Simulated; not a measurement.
Antifluorite K2S: LDA at its full settings (plane-wave cutoff 520 eV, 8×8×8 k mesh, Fermi–Dirac smearing 0.01 eV, scalar-relativistic PAW data made under PBE) and at cheaper ones, in a cell of 3 atoms with Γ-centred meshes.

```tsv
level and setting	lattice parameter a (Å)
LDA	7.190
LDA (250 eV cutoff)	7.205
LDA (2×2×2 k mesh)	7.201
LDA (4×4×4 k mesh)	7.190
```

Largest shifts from the full settings: lattice constant a +0.21 % (LDA (250 eV cutoff)), against a difference of -2.72 % of the full result from the reference 7.391 Å (measured, temperature not stated, not corrected to a static lattice; as tabulated in Syrotyuk et al. (2015), arXiv:1510.06546). The lattice parameters come from fits of energy against volume. At the 250 eV cutoff the energies scatter about the fit by 0.39 meV/atom, and a fit of the pressures gives 31.07 Å³/atom instead of 31.17 (full settings: 30.98 by both fits), so much of that shift depends on the way of fitting.

The program's density-functional and Hartree–Fock values are scalar-relativistic unless marked +SOC, with PAW data made under PBE.

Run with cheap settings on purpose, which may leave them unconverged: LDA (250 eV cutoff), LDA (2×2×2 k mesh), LDA (4×4×4 k mesh).

The program is an electronic-structure code.
